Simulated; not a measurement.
MgS: response to strain

Consider MgS in the rock salt structure (space group Fm-3m, No. 225).

```
MgS
1.0
    0.00000     2.61484     2.61484
    2.61484     0.00000     2.61484
    2.61484     2.61484     0.00000
Mg S
1 1
Direct
  0.00000   0.00000   0.00000
  0.50000   0.50000   0.50000
```

Cartesian axes are those of the cell as printed.

Strains are applied to the cell and any free atomic positions relax.

Method: PBE/PAW, without spin-orbit coupling.

Notes on the quantities. energy relative to the base: free energy F.

```tsv
case	energy relative to the base	smallest direct gap	electron mass
base	0 meV/atom	3.60 eV	0.52 mₑ along k, 0.29 mₑ across (at X)
uniaxial strain ε_zz = −3.00 %	+7.9 meV/atom	3.80 eV	0.50 mₑ along k, 0.30 mₑ across (at X)
uniaxial strain ε_zz = −2.50 %	+5.4 meV/atom	3.76 eV	0.50 mₑ along k, 0.30 mₑ across (at X)
uniaxial strain ε_zz = −1.00 %	+0.8 meV/atom	3.67 eV	0.51 mₑ along k, 0.30 mₑ across (at X)
uniaxial strain ε_zz = −0.50 %	+0.2 meV/atom	3.64 eV	0.52 mₑ along k, 0.29 mₑ across (at X)
uniaxial strain ε_zz = +0.50 %	+0.2 meV/atom	3.55 eV	0.52 mₑ along k, 0.29 mₑ across (at X)
uniaxial strain ε_zz = +1.00 %	+0.7 meV/atom	3.50 eV	0.52 mₑ along k, 0.29 mₑ across (at X)
uniaxial strain ε_zz = +2.00 %	+2.8 meV/atom	3.40 eV	0.51 mₑ along k, 0.30 mₑ across (at X)
uniaxial strain ε_zz = +2.50 %	+4.4 meV/atom	3.35 eV	0.51 mₑ along k, 0.30 mₑ across (at X)
uniaxial strain ε_zz = +3.00 %	+6.2 meV/atom	3.30 eV	0.50 mₑ along k, 0.30 mₑ across (at X)
```

Masses are band curvatures over ±0.01 Å⁻¹ around the edge. Along k means along the line from Γ to the band edge. No phonon test of stability was made.
